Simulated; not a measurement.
Terminations of the (0001) surface of hcp Co, ferromagnetic, measured from the surface 'a pseudomorphic layer of Ag in the other hollow' (spin-polarised too). Atoms come from or go to: Ag: fcc Ag, Co: hcp Co, ferromagnetic, Ge: germanium, Mn: fcc-type Mn, layered antiferromagnet, Ni: fcc Ni, ferromagnetic, Rh: fcc Rh, Ru: hcp Ru, Sb: rhombohedral Sb, Se: trigonal Se, Si: silicon, Te: trigonal Te. ΔE is the energy of forming the row's surface from that one (negative: more stable at these reservoirs); the vacuum level's shift is aligned on the shared bottom. No zero-point or thermal terms. These are constructed structures in small cells; real faces may alloy, dewet or reconstruct in larger ones, and not all known structures of the face are among them. Slabs of about 10 Å, Fermi-Dirac smearing of 0.1 eV. Bottom of the slabs: a bare face, its two planes held. Relaxed from the named starts with such symmetry as they have, on meshes of like density; energies extrapolated to zero smearing; spin only where a row says so; no spin-orbit coupling, no U. Brackets mark spin-polarised runs, whose order is one that fits the cell. Where a second, spin-polarised start was run, the lower counts. A dash marks a value that is undefined for that row (no clear gap, or no work function of a gapped slab) or was not read reliably on its mesh.

Level of theory: PBE (plane waves to 420 eV, PAW).

| surface | atoms added per 1x1 | ΔE per 1x1 (eV) | shift of the vacuum level (eV) | work function (eV) |
|---|---|---|---|---|
| (√3x√3)R30° layer of Si, one a cell, on the site that continues the host's stacking [spin, 28.4 μB a cell] | -1 Ag, +0.333 Si | -0.65 | -0.03 | 4.75 |
| a pseudomorphic layer of Ni in the host's stacking [spin, 10.7 μB a cell] | -1 Ag, +1 Ni | -0.71 | 0.11 | 4.90 |
| a pseudomorphic layer of Ru in the host's stacking [spin, 9.6 μB a cell] | -1 Ag, +1 Ru | ? | 0.46 | 5.24 |
| a pseudomorphic layer of Rh in the other hollow [spin, 10.5 μB a cell] | -1 Ag, +1 Rh | -0.36 | 0.46 | 5.24 |
| (√3x√3)R30° layer of Se, one a cell, on the site that continues the host's stacking [spin, 29.2 μB a cell] | -1 Ag, +0.333 Se | -1.15 | 0.22 | 4.99 |
| p(2x2) layer of Te, one a cell, on the site that continues the host's stacking [spin, 39.1 μB a cell] | -1 Ag, +0.25 Te | ? | -0.18 | 4.60 |
| one row in 2 of the top plane missing [spin, 18.5 μB a cell] | -1 Ag, -0.5 Co | ? | -0.85 | 3.93 |
| a layer of Si in place of the second plane [spin, 5.3 μB a cell] | -1 Ag, -1 Co, +1 Si | ? | 0.10 | 4.89 |
| a layer of Ge in place of the second plane [spin, 7.7 μB a cell] | -1 Ag, -1 Co, +1 Ge | 0.57 | 0.53 | 5.31 |
| a pseudomorphic layer of Mn in the host's stacking [spin, 8.4 μB a cell, Mn moment against the host's] | -1 Ag, +1 Mn | -0.18 | 0.47 | 5.25 |
| (√3x√3)R30° layer of Sb, one a cell, on the site that continues the host's stacking [spin, 28.6 μB a cell] | -1 Ag, +0.333 Sb | ? | -0.35 | 4.42 |
| a pseudomorphic layer of Ge in the host's stacking [spin, 9.5 μB a cell] | -1 Ag, +1 Ge | -0.35 | -0.73 | 4.05 |

**Question.** Some entries are withheld; supply them.

**Answer.** 
- a pseudomorphic layer of Ru in the host's stacking [spin, 9.6 μB a cell], ΔE per 1x1 (eV): 0.00
- p(2x2) layer of Te, one a cell, on the site that continues the host's stacking [spin, 39.1 μB a cell], ΔE per 1x1 (eV): -0.99
- one row in 2 of the top plane missing [spin, 18.5 μB a cell], ΔE per 1x1 (eV): -0.16
- a layer of Si in place of the second plane [spin, 5.3 μB a cell], ΔE per 1x1 (eV): -0.88
- (√3x√3)R30° layer of Sb, one a cell, on the site that continues the host's stacking [spin, 28.6 μB a cell], ΔE per 1x1 (eV): -0.90
